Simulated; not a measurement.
```
CELL_PARAMETERS angstrom
      9.80709     0.00000     0.00000
     -4.90355     8.49319     0.00000
      0.00000     0.00000    27.18000
ATOMIC_POSITIONS crystal
  Se 0.33333 0.66667 0.32974
  Se 0.18864 0.95170 0.32981
  Se 0.47606 0.38140 0.32895
  Se 0.76306 0.81136 0.32981
  Se 0.61860 0.09466 0.32895
  Se 0.90534 0.52394 0.32895
  Se 0.04830 0.23694 0.32981
  Pt 0.14213 0.71375 0.37841
  Pt 0.00000 0.00000 0.37926
  Pt 0.28625 0.42838 0.37841
  Pt 0.57162 0.85787 0.37841
  Pt 0.42844 0.14312 0.37770
  Pt 0.71467 0.57156 0.37770
  Pt 0.85688 0.28533 0.37770
  Se 0.37986 0.90605 0.42632
  Se 0.24026 0.19071 0.42718
  Se 0.52619 0.62014 0.42632
  Se 0.80929 0.04955 0.42718
  Se 0.66667 0.33333 0.42640
  Se 0.95045 0.75974 0.42718
  Se 0.09395 0.47381 0.42632
  Se 0.77720 0.88727 0.54562
  Se 0.77802 0.22241 0.54538
  Se 0.77759 0.55561 0.54538
  Se 0.11273 0.88993 0.54562
  Se 0.11007 0.22280 0.54562
  Se 0.11186 0.55767 0.54646
  Se 0.44581 0.88814 0.54646
  Se 0.44439 0.22198 0.54538
  Se 0.44233 0.55419 0.54646
  W  0.88948 0.77782 0.60775
  W  0.88834 0.11052 0.60775
  W  0.88863 0.44470 0.60783
  W  0.22305 0.77897 0.60838
  W  0.22218 0.11166 0.60775
  W  0.22103 0.44408 0.60838
  W  0.55592 0.77695 0.60838
  W  0.55607 0.11137 0.60783
  W  0.55530 0.44393 0.60783
  Se 0.77859 0.88866 0.67016
  Se 0.77795 0.22231 0.66999
  Se 0.77769 0.55564 0.66999
  Se 0.11134 0.88993 0.67016
  Se 0.11007 0.22141 0.67016
  Se 0.11042 0.55603 0.67043
  Se 0.44561 0.88958 0.67043
  Se 0.44436 0.22205 0.66999
  Se 0.44397 0.55439 0.67043
```

Calculation: PBE+D3(BJ) (plane waves to 420 eV, PAW). Spin–orbit coupling is left out; with elements this heavy it can move edges by tenths of an eV. Its k-point mesh 4×4×1, Fermi–Dirac width 0.01 eV. A dipole correction is on.

Question: Name the layers and their stacking, and give its binding, gap and band alignment.

Answer: WSe2 (3×3) on PtSe2 (√7×√7), twisted by 220.9° (PtSe2 octahedral (1T); WSe2 trigonal-prismatic (1H); layers strained to one cell).
The step of the vacuum level across the stack (top less bottom) is -0.14 eV and the in-plane strain of WSe2 against the same sheet relaxed alone comes out as -0.5 %. The interaction energy of the frozen layers is -26.4 meV/Å² and the interaction energy without the D3 term at this geometry comes out as +5.6 meV/Å². The PBE gap over the mesh and listed points off it is 0.91 eV, the valence and conduction edges under the vacuum level of the lower face is 5.18 and 4.27 eV and the valence and conduction offsets, upper less lower, from the shift of the potential inside the sheets is +0.49 and +0.73 eV. The pair of offsets from the separate layers' vacuum levels is +0.62 and +0.86 eV. The alignment is type II (staggered).
